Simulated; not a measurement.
## BeSe: biaxial strain −1.50 %, plane normal [001], relaxed out of plane

The reference is BeSe in the zinc blende structure (space group F-43m, No. 216; a = 5.1776 Å). Axes: x, y, z lie along the cube axes.

Modification: biaxial strain −1.50 %, plane normal [001], relaxed out of plane (Cartesian); in-plane vectors clamped, the third vector and the atoms free.

Level of theory: PBE (PAW, without spin-orbit coupling). Γ-centred 11×11×11 mesh, Fermi–Dirac width 0.05 eV.

- Space group = I-4m2 (No. 119) (base F-43m (No. 216))
- Shortest interatomic distance = 2.228 Å (base 2.242 Å)
- Energy relative to the base (free energy F) = +3.5 meV/atom
- Pressure (mean of the normal stresses, compression positive) = 1.47 GPa (base 0.01 GPa)
- Band gap = 2.52 eV (base 2.67 eV)
- Gap character = indirect, Γ → X
- Smallest direct gap = 4.31 eV (base 4.22 eV)
- Electron mass = 0.87 mₑ along k, 0.27 mₑ across (at X) (base 0.90 mₑ along k, 0.27 mₑ across (at X))
- Valence-band top at Γ (three highest levels, from the VBM) = 0.00, 0.00, -0.15 eV (base 0.00, 0.00, 0.00 eV)
- Valley order (the lowest conduction-band minima on the path, energy above the VBM, named in the base's zone) = X along [010] 2.52 eV; X along [001] 2.71 eV (base X along ⟨100⟩ 2.67 eV)
- Out-of-plane strain = +1.15 %
- Ratio −ε⊥/ε∥ = 0.76
- Mean in-plane stress (compression positive) = +2.2 GPa

Final structure (turned so that z lies along the plane normal):

```yaml
crystal:
  lattice:
    - [3.60617, 0.00000, 0.00000]
    - [0.00000, 3.60617, 0.00000]
    - [1.80309, -1.80309, 2.61843]
  atoms:
    - { symbol: Be, position: [0.00000, 0.00000, 0.00000] }
    - { symbol: Se, position: [0.75000, 0.75000, 0.50000] }
```

Masses are band curvatures over ±0.01 Å⁻¹ around the edge. Along k means along the line from Γ to the band edge. No phonon test of stability was made. Labels are those of the standard path for the cell's own space group.
